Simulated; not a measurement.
## GeO2, response to strain

Take GeO₂ in the rutile structure (space group P4_2/mnm, No. 136) as the base.

```
GeO2
1.0
    4.41237     0.00000     0.00000
    0.00000     4.41237     0.00000
    0.00000     0.00000     2.87084
Ge O
2 4
Cartesian
  0.00000   0.00000   0.00000
  2.20619   2.20619   1.43542
  1.35033   1.35033   0.00000
  3.55651   0.85586   1.43542
  0.85586   3.55651   1.43542
  3.06205   3.06205   0.00000
```

Cartesian axes are those of the cell as printed.

Strains are applied to the cell and any free atomic positions relax; under biaxial strain the out-of-plane vector relaxes too.

Level of theory: DFT with r2SCAN, PAW potentials and a 500 eV plane-wave cutoff, scalar-relativistic without spin-orbit coupling, earlier PAW set.

Notes on the quantities. pressure: mean of the normal stresses, compression positive.

```tsv
variant	hole mass	band gap	pressure
base	1.7 mₑ along c, 1.1 mₑ across (at Γ)	2.49 eV	0.00 GPa
biaxial strain −0.81 %, plane normal [001], relaxed out of plane	1.6 mₑ out of plane, 1.1 mₑ in plane (at Γ)	2.58 eV	2.27 GPa
biaxial strain −0.37 %, plane normal [001], relaxed out of plane	1.7 mₑ out of plane, 1.1 mₑ in plane (at Γ)	2.53 eV	1.01 GPa
uniaxial strain ε_xx = +2.49 %	0.97 mₑ along x, 1.6 mₑ along y, 2.0 mₑ along z (at Γ)	2.25 eV	-5.29 GPa
uniaxial strain ε_yy = −0.91 %	___	___	___
uniaxial strain ε_zz = −2.95 %	1.9 mₑ along z, 1.1 mₑ across (at Γ)	3.06 eV	10.17 GPa
tensor shear ε_xy = −0.96 %	–	2.49 eV	0.12 GPa
```

### Question
Some entries are withheld; estimate them.

### Answer

- uniaxial strain ε_yy = −0.91 %, hole mass: 1.1 mₑ along x, 1.3 mₑ along y, 1.7 mₑ along z (at Γ)
- uniaxial strain ε_yy = −0.91 %, band gap: 2.60 eV
- uniaxial strain ε_yy = −0.91 %, pressure: 2.16 GPa

Masses are band curvatures over ±0.01 Å⁻¹ around the edge. Stability against distortions was not tested.
